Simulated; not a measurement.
**Hypothetical rock salt SbN, thickness series**

The reference is SbN in the rock salt structure (space group Fm-3m, No. 225; a = 4.9235 Å; a hypothetical phase, not in the database extracts checked). Axes: x, y, z lie along the cube axes.

Free-standing slabs (2 atom(s) a layer) normal to the z axis with 15 Å of vacuum; in-plane cell held at bulk, atoms relaxed from the cut bulk positions. The slabs of four to seven layers don't stay rock salt: the two outer layers on each side bind into a pair and draw away from the rest. The relaxed slabs keep the symmetry of their starting structures, so lower-symmetry distortions are not ruled out.

Computed with PBEsol, spin-orbit coupling left out.

Notes on the quantities. layer's space group: with vacuum.

```json
[
 {"change": "base", "shortest interatomic distance": "2.462 Å", "thickness between the outermost nuclei": "–", "layer's space group": "–"},
 {"change": "1 layer", "shortest interatomic distance": "2.462 Å", "thickness between the outermost nuclei": "–", "layer's space group": "P4/mmm (No. 123)"},
 {"change": "2 layers", "shortest interatomic distance": "2.064 Å", "thickness between the outermost nuclei": "2.46 Å", "layer's space group": "P4/nmm (No. 129)"},
 {"change": "3 layers", "shortest interatomic distance": "2.199 Å", "thickness between the outermost nuclei": "4.93 Å", "layer's space group": "P4/mmm (No. 123)"},
 {"change": "4 layers", "shortest interatomic distance": "2.064 Å", "thickness between the outermost nuclei": "8.31 Å", "layer's space group": "P4/nmm (No. 129)"},
 {"change": "5 layers", "shortest interatomic distance": "(withheld)", "thickness between the outermost nuclei": "11.78 Å", "layer's space group": "P4/mmm (No. 123)"},
 {"change": "6 layers", "shortest interatomic distance": "2.064 Å", "thickness between the outermost nuclei": "14.16 Å", "layer's space group": "P4/nmm (No. 129)"},
 {"change": "7 layers", "shortest interatomic distance": "2.070 Å", "thickness between the outermost nuclei": "16.64 Å", "layer's space group": "P4/mmm (No. 123)"}
]
```

Task: Fill in the withheld entries from the trend.

Result: 
- 5 layers, shortest interatomic distance: 2.075 Å

No phonon test of stability was made. The final runs are not spin-polarised.
